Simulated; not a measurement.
## KNbO3: pressure series

Take KNbO₃ (space group P4mm, No. 99; a = 3.975 Å, c = 4.110 Å) as the base.

Cell and atoms are relaxed at each pressure.

Computed with r2SCAN, PAW, 500 eV (spin-orbit coupling left out), earlier PAW set.

```csv
pressure (GPa),band gap (eV)
-2,2.00
-1,2.00
0,2.01
1.8,2.02
4.2,?
9,2.08
18,2.15
```

Problem. Fit E_g = E₀ + αP + βP² to the rows shown and predict the withheld row.

Solution. Least squares on the printed values gives E₀ = 2.01 eV, α = 7.18 meV/GPa, β = 0.035 meV/GPa² (largest residual 0.00 eV); this predicts 2.04 eV, and the run gives 2.04 eV, in agreement.

Load acts through the strain it causes; cell and atoms are relaxed under it. Stability against distortions was not tested. Competing high-pressure phases were not computed. This is not the structure that KNbO3 has at room temperature and ambient pressure.
